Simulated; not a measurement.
GeS2 (I-42d, No. 122, 6 atoms in the cell; start COD 1528803) was calculated with LDA (PAW).

Numerical settings: plane-wave cutoff 520 eV, 10×10×10 k mesh, Fermi–Dirac smearing 0.01 eV, scalar-relativistic PAW data made under PBE.

Cell (relaxed at this level):

```
GeS2
1.0
   -2.68474     2.68474     4.58119
    2.68474    -2.68474     4.58119
    2.68474     2.68474    -4.58119
S Ge
4 2
Direct
  0.37500   0.37520   0.50020
  0.62480   0.12500   0.99980
  0.87500   0.87480   0.49980
  0.12520   0.62500   0.00020
  0.00000   0.00000   0.00000
  0.75000   0.25000   0.50000
```

Q: Predict the band gap and bulk modulus B0.

A: 
* **band gap**: 2.08 eV (on the SCF k mesh)
* **bulk modulus B0**: 20.0 GPa

Note: the relaxation could not lower the start's symmetry, so the cell can be a saddle point above a distorted one; the bulk modulus is −V dP/dV from two relaxed cells at ±2 % in volume.

Spin–orbit coupling is not included.

The computed numbers hold no vibrational or temperature effects.

The result took very roughly 7 core-minutes.
